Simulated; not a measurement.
CoGe (P2_13), PBEsol, DFPT electron-phonon coupling, linearised Boltzmann equation. Phonon-limited resistivity 63.3 μΩ·cm at 300 K, 72.3 μΩ·cm at 400 K, Drude plasma energy 0.99 eV.

Question: What is the classical skin depth at 1 GHz (nonmagnetic, μ₀ = 1.257×10⁻⁶ H/m)?

Answer: δ = √(ρ/(π f μ₀)) = 12700 nm.

Question: What Drude relaxation time do resistivity and plasma energy imply?

Answer: ω_p = 1.50e15 s⁻¹, so τ = 1/(ε₀ ω_p² ρ) = 78.9 fs, a damping ħ/τ of 8.35 meV. This is an effective time at 300 K, not the carriers' true scattering time: the plasma energy counts only states at the Fermi level, while with so few carriers, thermally excited states carry much of the current too.

Question: What temperature coefficient of resistance follows, and how does it compare with 1/T?

Answer: (ρ₄₀₀ − ρ₃₀₀)/(100 K × ρ₃₀₀) = 1.42×10⁻³ K⁻¹, against 1/T = 3.33×10⁻³ K⁻¹ for a resistivity proportional to T. It lies lower, likely because thermal smearing samples bands that change quickly near the Fermi level.

A metal at this level (no band gap). Only scattering by harmonic phonons is included (no impurities, grain boundaries, electron-electron scattering or thermal expansion). Spin-orbit coupling is left out. Few carriers conduct, so the values hang on small band overlaps. Halving the electron mesh (20x20x20) moves the resistivity by up to 3 % at 300 K. Smearing 0.20 eV; phonons on a 3x3x3 q mesh, which this run doesn't test.

Computed structure with no diffraction record at hand here (it may be known, metastable or hypothetical): CoGe (P2_13). Treated as nonmagnetic (a ferromagnetic start lost its moment, other orders weren't tried): CoGe (P2_13).
